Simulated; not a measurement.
Hypothetical zinc blende RhSb: response to strain

Base system: RhSb in the zinc blende structure (space group F-43m, No. 216; a = 5.9054 Å; a hypothetical phase, not in the database extracts checked; relaxed with 0.1 eV smearing). Axes: x, y, z lie along the cube axes.

Strains are applied to the cell and any free atomic positions relax; under biaxial strain the out-of-plane vector relaxes too; under stress the whole cell relaxes.

Method: PBE, PAW, cutoff 420 eV, scalar-relativistic without spin-orbit coupling.

Notes on the quantities. pressure: mean of the normal stresses, compression positive.

```json
[
 {"variant": "base", "space group": "F-43m (No. 216)", "volume per atom": "25.74 Å³", "pressure": "0.0 GPa"},
 {"variant": "biaxial strain −0.51 %, plane normal [001], relaxed out of plane", "space group": "I-4m2 (No. 119)", "volume per atom": "25.74 Å³", "pressure": "0.0 GPa"},
 {"variant": "biaxial strain +1.04 %, plane normal [001], relaxed out of plane", "space group": "I-4m2 (No. 119)", "volume per atom": "25.72 Å³", "pressure": "0.0 GPa"},
 {"variant": "biaxial strain −0.79 %, plane normal [111], relaxed out of plane", "space group": "R3m (No. 160)", "volume per atom": "25.79 Å³", "pressure": "-0.2 GPa"},
 {"variant": "isotropic strain +1.37 %", "space group": "F-43m (No. 216)", "volume per atom": "26.82 Å³", "pressure": "-3.3 GPa"},
 {"variant": "isotropic strain +5.44 %", "space group": "F-43m (No. 216)", "volume per atom": "30.18 Å³", "pressure": "-9.5 GPa"},
 {"variant": "uniaxial strain ε_xx = +4.65 %", "space group": "I-4m2 (No. 119)", "volume per atom": "26.94 Å³", "pressure": "-3.7 GPa"},
 {"variant": "tensor shear ε_xy = −0.45 %", "space group": "Imm2 (No. 44)", "volume per atom": "25.74 Å³", "pressure": "0.0 GPa"},
 {"variant": "uniaxial stress, 3 GPa tension along z", "space group": "I-4m2 (No. 119)", "volume per atom": "20.84 Å³", "pressure": "–"},
 {"variant": "tensor shear ε_xy = −2.82 %", "space group": "Imm2 (No. 44)", "volume per atom": "25.72 Å³", "pressure": "-0.1 GPa"}
]
```

Stability under load was not tested beyond the relaxation. The final runs are not spin-polarised. Under biaxial strain −0.79 %, plane normal [111], relaxed out of plane and tensor shear ε_xy = −2.82 % the cell ends below the base's energy or with stress of the wrong sign: the atoms slid into a distortion or the cell is elastically unstable, so the base is not a stable minimum at this level. RhSb has a high density of states at the Fermi level and may be magnetic at this level. Under uniaxial stress, 3 GPa tension along z the cell changed shape so far that it is another structure.
